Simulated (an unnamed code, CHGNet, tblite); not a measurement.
**Rutile ZnF2, lattice constant a**

Reference value: 4.704 Å (measured, room temperature, no zero-point or thermal correction; as tabulated in Kurzydłowski et al. (2020), arXiv:1912.01850).

```
level (code)            value (Å)  difference (%)
----------------------  ---------  --------------
GFN1-xTB (tblite)           5.033           +6.99
CHGNet-r²SCAN (CHGNet)      4.706           +0.04
LDA (unnamed code)                4.630           -1.57
PBE (unnamed code)                4.802           +2.08
PBE-D3(BJ) (unnamed code)         4.758           +1.15
r²SCAN (unnamed code)             4.703           -0.02
HSE06 (unnamed code)              4.740           +0.77
```

The reference is not for a static lattice or low temperature, so close values are not ranked against it. Off by more than 1.25 % (a bound picked here): GFN1-xTB (+6.99 %), LDA (-1.57 %), PBE (+2.08 %).

The reference has no zero-point or thermal correction, while the calculations are for a static lattice, so the differences are not the levels' errors alone. A static lattice is as a rule a little smaller than the measured one.  GFN1-xTB: the method was fitted mainly to molecules. GFN1-xTB: the run uses a supercell at the zone centre in place of a k mesh. Cutoffs and k meshes differ between the levels. The unnamed code's density-functional and Hartree–Fock values are scalar-relativistic unless marked +SOC, with PAW data made under PBE.

Machine-learned potentials (CHGNet-r²SCAN) are trained on DFT data, which may include these solids.

Differences are worked out from the printed values.

The unnamed code is a first-principles code.
